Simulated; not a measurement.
Consider Ru in the hcp (Mg type) structure (space group P6_3/mmc, No. 194; a = 2.7219 Å, c = 4.2940 Å; relaxed with 0.1 eV smearing). Axes: x lies along a and z along c of the hexagonal cell.

The values are results of PBE (plane waves to 420 eV, PAW, no spin-orbit coupling), not measurements.

Strains are applied to the cell and any free atomic positions relax.

One change was made to it. Results:

The shortest interatomic distance drops by 0.0423 Å, from 2.661 Å to 2.618 Å; the energy grows by 13 meV/atom; the pressure (mean of the normal stresses, compression positive) goes from zero to 0.5 GPa.

What was done to the base?
(A) tensor shear ε_xz = +0.86 %
(B) tensor shear ε_xz = +1.14 %
(C) tensor shear ε_xz = +2.00 %

C, tensor shear ε_xz = +2.00 %. For comparison, the energy relative to the base in the other runs: tensor shear ε_xz = +0.86 % gives +2.3 meV/atom; tensor shear ε_xz = +1.14 % gives +4.1 meV/atom.

No phonon test of stability was made. The final runs are not spin-polarised.

The program is a first-principles code.
